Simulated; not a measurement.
Electronic density of states of amorphous carbon (C₈₀), density 2.61 g/cm³, on a 2×2×2 Γ-centred mesh with a Gaussian width of 0.1 eV; energies count from the Fermi level. Cell and mesh are small, so fine structure isn't converged. Computed with PBE-D3(BJ), scalar-relativistic without spin-orbit coupling (plane waves to 420 eV, PAW). Sampling: a 2×2×2 Γ-centred mesh; Fermi-Dirac width 0.05 eV; no spin polarisation. The levels at the Fermi energy are partly filled. A closed spacing in one fast-quenched cell at PBE doesn't show the material to be a metal.

It comes from a melt-quench run on a machine-learned potential (CHGNet), relaxed afterwards by DFT. The hot cell started wider than the set density and was brought back towards it in steps. It is the lowest in DFT energy of 2 quenches. It is a model cell: composition and starting density were chosen by hand, and all elements were melted together. The geometry includes D3(BJ) dispersion. A short ab initio anneal came between quench and relaxation. Its density started from a set value of 3.03 and ended at 2.61 g/cm³. Cooling (nominally 1600 K/ps over its main leg) ran many orders faster than in experiment, which tends to leave more defects and strain. A cell of this size samples the disorder only roughly. The volume was free in the relaxation, at fixed shape. Stress components on the final sampling reach 7.6 GPa. On a 2×2×2 Γ-centred mesh force components of up to 0.22 eV/Å stay, since the relaxation ran on one k-point at (1/4, 1/4, 1/4).

| E - EF (eV) | states/(eV atom) |
|---|---|
| -12.00 | 0.16 |
| -11.90 | 0.15 |
| -11.80 | 0.17 |
| -11.70 | 0.18 |
| -11.60 | 0.20 |
| -11.50 | 0.19 |
| -11.40 | 0.18 |
| -11.30 | 0.18 |
| -11.20 | 0.18 |
| -11.10 | 0.15 |
| -11.00 | 0.14 |
| -10.90 | 0.09 |
| -10.80 | 0.18 |
| -10.70 | 0.21 |
| -10.60 | 0.19 |
| -10.50 | 0.18 |
| -10.40 | 0.17 |
| -10.30 | 0.21 |
| -10.20 | 0.19 |
| -10.10 | 0.17 |
| -10.00 | 0.19 |
| -9.90 | 0.22 |
| -9.80 | 0.21 |
| -9.70 | 0.20 |
| -9.60 | 0.23 |
| -9.50 | 0.23 |
| -9.40 | 0.23 |
| -9.30 | 0.23 |
| -9.20 | 0.23 |
| -9.10 | 0.23 |
| -9.00 | 0.24 |
| -8.90 | 0.25 |
| -8.80 | 0.22 |
| -8.70 | 0.25 |
| -8.60 | 0.28 |
| -8.50 | 0.30 |
| -8.40 | 0.28 |
| -8.30 | 0.21 |
| -8.20 | 0.21 |
| -8.10 | 0.29 |
| -8.00 | 0.32 |
| -7.90 | 0.27 |
| -7.80 | 0.25 |
| -7.70 | 0.29 |
| -7.60 | 0.28 |
| -7.50 | 0.27 |
| -7.40 | 0.31 |
| -7.30 | 0.31 |
| -7.20 | 0.31 |
| -7.10 | 0.32 |
| -7.00 | 0.33 |
| -6.90 | 0.36 |
| -6.80 | 0.34 |
| -6.70 | 0.31 |
| -6.60 | 0.30 |
| -6.50 | 0.33 |
| -6.40 | 0.33 |
| -6.30 | 0.31 |
| -6.20 | 0.33 |
| -6.10 | 0.37 |
| -6.00 | 0.36 |
| -5.90 | 0.31 |
| -5.80 | 0.31 |
| -5.70 | 0.34 |
| -5.60 | 0.37 |
| -5.50 | 0.34 |
| -5.40 | 0.32 |
| -5.30 | 0.28 |
| -5.20 | 0.30 |
| -5.10 | 0.33 |
| -5.00 | 0.34 |
| -4.90 | 0.33 |
| -4.80 | 0.31 |
| -4.70 | 0.25 |
| -4.60 | 0.26 |
| -4.50 | 0.35 |
| -4.40 | 0.35 |
| -4.30 | 0.27 |
| -4.20 | 0.26 |
| -4.10 | 0.31 |
| -4.00 | 0.31 |
| -3.90 | 0.30 |
| -3.80 | 0.29 |
| -3.70 | 0.23 |
| -3.60 | 0.20 |
| -3.50 | 0.22 |
| -3.40 | 0.25 |
| -3.30 | 0.24 |
| -3.20 | 0.20 |
| -3.10 | 0.16 |
| -3.00 | 0.16 |
| -2.90 | 0.17 |
| -2.80 | 0.18 |
| -2.70 | 0.19 |
| -2.60 | 0.18 |
| -2.50 | 0.21 |
| -2.40 | 0.19 |
| -2.30 | 0.14 |
| -2.20 | 0.15 |
| -2.10 | 0.21 |
| -2.00 | 0.20 |
| -1.90 | 0.20 |
| -1.80 | 0.20 |
| -1.70 | 0.18 |
| -1.60 | 0.16 |
| -1.50 | 0.18 |
| -1.40 | 0.17 |
| -1.30 | 0.18 |
| -1.20 | 0.18 |
| -1.10 | 0.20 |
| -1.00 | 0.18 |
| -0.90 | 0.14 |
| -0.80 | 0.14 |
| -0.70 | 0.15 |
| -0.60 | 0.14 |
| -0.50 | 0.12 |
| -0.40 | 0.14 |
| -0.30 | 0.15 |
| -0.20 | 0.14 |
| -0.10 | 0.14 |
| 0.00 | 0.13 |
| 0.10 | 0.10 |
| 0.20 | 0.09 |
| 0.30 | 0.10 |
| 0.40 | 0.14 |
| 0.50 | 0.12 |
| 0.60 | 0.10 |
| 0.70 | 0.09 |
| 0.80 | 0.12 |
| 0.90 | 0.17 |
| 1.00 | 0.19 |
| 1.10 | 0.15 |
| 1.20 | 0.13 |
| 1.30 | 0.15 |
| 1.40 | 0.14 |
| 1.50 | 0.12 |
| 1.60 | 0.08 |
| 1.70 | 0.11 |
| 1.80 | 0.14 |
| 1.90 | 0.12 |
| 2.00 | 0.14 |
| 2.10 | 0.15 |
| 2.20 | 0.16 |
| 2.30 | 0.15 |
| 2.40 | 0.19 |
| 2.50 | 0.16 |
| 2.60 | 0.12 |
| 2.70 | 0.14 |
| 2.80 | 0.18 |
| 2.90 | 0.16 |
| 3.00 | 0.18 |
| 3.10 | 0.24 |
| 3.20 | 0.21 |
| 3.30 | 0.16 |
| 3.40 | 0.16 |
| 3.50 | 0.15 |
| 3.60 | 0.19 |
| 3.70 | 0.21 |
| 3.80 | 0.15 |
| 3.90 | 0.13 |
| 4.00 | 0.14 |
| 4.10 | 0.10 |
| 4.20 | 0.11 |
| 4.30 | 0.14 |
| 4.40 | 0.11 |
| 4.50 | 0.07 |
| 4.60 | 0.03 |
| 4.70 | 0.04 |
| 4.80 | 0.08 |
